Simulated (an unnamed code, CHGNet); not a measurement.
For PbI2 (R-3m, No. 166, 6 atoms in the primitive rhombohedral cell; a and c are those of the hexagonal cell, three times as large; start mp-540789), the machine-learned potential CHGNet-r²SCAN (trained on r²SCAN data) gives:

```
Quantity                Value
-------------------  --------
lattice constant a    4.597 Å
lattice parameter c  44.975 Å
```

Problem. What does r²SCAN in the unnamed code (plane waves, PAW) give for the same quantities?

Solution. 
- lattice constant a: 4.626 Å (rises by 0.6 %)
- lattice parameter c: 43.997 Å (shrinks by 2.2 %)

Changes are worked out from the printed values.

Unless a cell is named, each level is at its own relaxed cell (CHGNet-r²SCAN 45.72, r²SCAN 45.29 Å³/atom).

Levels without +SOC leave out spin–orbit coupling, which shifts energies and cells of such heavy elements.

Caveats: the relaxation could not lower the start's symmetry, so the cell can be a saddle point above a distorted one (CHGNet-r²SCAN). The unnamed code's density-functional and Hartree–Fock values are scalar-relativistic unless marked +SOC, with PAW data made under PBE.

A start named mp-… is a Materials Project structure, which need not be a measured phase.

The unnamed code is a quantum-chemistry and plane-wave program.
